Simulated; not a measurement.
AlNi in the CsCl type structure, the quasi-harmonic free energy with PBEsol. The run noted for one of its cells that some bands missed the eigensolver's tolerance in the phonon calculation. The pressure is 15 GPa. The structure is held there; whether it is the stable one at that pressure was not tested.

| T (K) | α_L (10⁻⁶/K) | C_P (J/mol/K) | bulk modulus B_T (GPa) | γ |
|---|---|---|---|---|
| 100 | 4.1 | 20.2 | 231 | 1.87 |
| 200 | 7.5 | 37.6 | 229 | 1.82 |
| 300 | 8.8 | 44.5 | ___ | 1.81 |
| 650 | 10.4 | 51.4 | 216 | 1.81 |
| 750 | 10.6 | 52.4 | 213 | 1.82 |
| 800 | 10.8 | 52.8 | 211 | 1.82 |
| 900 | 11.0 | 53.6 | 208 | 1.82 |
| 1000 | 11.2 | 54.4 | ___ | 1.83 |

### Question
What belongs in the gaps?

### Answer

- 300, bulk modulus B_T (GPa): 226
- 1000, bulk modulus B_T (GPa): 205

The crystal is held in this phase throughout; melting and phase transitions are not modelled.

The PAW data sets were generated under PBE and serve the other functionals too.
